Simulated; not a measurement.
Functionals compared on the (101) surface of orthorhombic SrSnO3 in its 1x1 cell (cut with top plane 4 O + 2 Sr, bottom plane 4 O + 2 Sr), relaxed from an ideal cut (the real face may reconstruct), outermost plane spacing 0.06 Å in the ideal cut (one of several cuts of this face), with 4 Sr, 4 O a cell over the bulk's ratio (in the relaxation O ended outermost), in the program (plane waves, PAW). The structure was relaxed with PBE; the other rows are single points on it, each with its references at the same level. Cutoff 420 eV (500 eV for r2SCAN).

Slab: 68 atoms, O40Sn12Sr16, 12.6 Å thick at the start; k 3x3x1, smearing 0.025 eV, dipole-corrected; all atoms relaxed; held to the start's symmetry, so lower structures may exist; no spin, no spin-orbit, no U. These notes are the PBE run's.

```json
[
 {"functional": "PBE", "ionisation potential (eV)": "4.31", "rough cost of the single point": "–"},
 {"functional": "LDA", "ionisation potential (eV)": "(withheld)", "rough cost of the single point": "around 10 core-minutes (rough)"},
 {"functional": "PBEsol", "ionisation potential (eV)": "4.35", "rough cost of the single point": "roughly 11 core-minutes"},
 {"functional": "RPBE", "ionisation potential (eV)": "4.17", "rough cost of the single point": "roughly 11 core-minutes"},
 {"functional": "r2SCAN", "ionisation potential (eV)": "4.55", "rough cost of the single point": "around 16 core-minutes (rough)"}
]
```

**Question.** Fill in the missing entries.

**Answer.** 
- LDA, ionisation potential (eV): 4.65

The program is a quantum-chemistry and plane-wave code.
